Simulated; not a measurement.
Adsorption energy and surface dipole of OH on the 1x1 (0001) surface of hexagonal WC (cut with top plane W), one in a 2x2 cell, started at the site 'over C at depth 1.4 Å', worked from the runs' numbers; total energies count from the potentials' own zero.

All values below come from RPBE, at the PBE geometry (plane waves to 420 eV, PAW).

Set-up: 30 atoms, 8.4 Å thick at the start under the adsorbate (thin: gaps and levels are the slab's own); mesh 6x6x1; 0.1 eV smearing; dipole correction on; single point; no symmetry held, on the structure that PBE left; no spin, no spin-orbit, no U, no dispersion correction. At the end it is bonded to 3 W. In PBE it is, or lies within 0.03 eV of, the lowest of the starts that converged; the order may differ at this level.

| quantity | value |
|---|---|
| slab with the adsorbate | -169965.093 eV |
| clean slab, same cell and mesh | -169378.806 eV |
| reference, H2O(g) − ½ H2(g) | -585.347 eV |
| area of the cell | 29.58 Å² |
| change of the step from the bottom to the top vacuum level | -1.996 eV |

What is the adsorption energy against this reference?

E(slab + adsorbate) − E(slab) − E(reference) = -0.94 eV, so in this state the adsorbate is more stable than in the reference, at a coverage of 3.38 a nm².

What dipole does adsorption add to the slab along the outward normal (Helmholtz relation, ε₀ = 0.005526 e/(V·Å))?

p = −ε₀·A·ΔV = 0.326 e·Å = 1.57 D; its positive end points to the vacuum, which lowers the vacuum level.
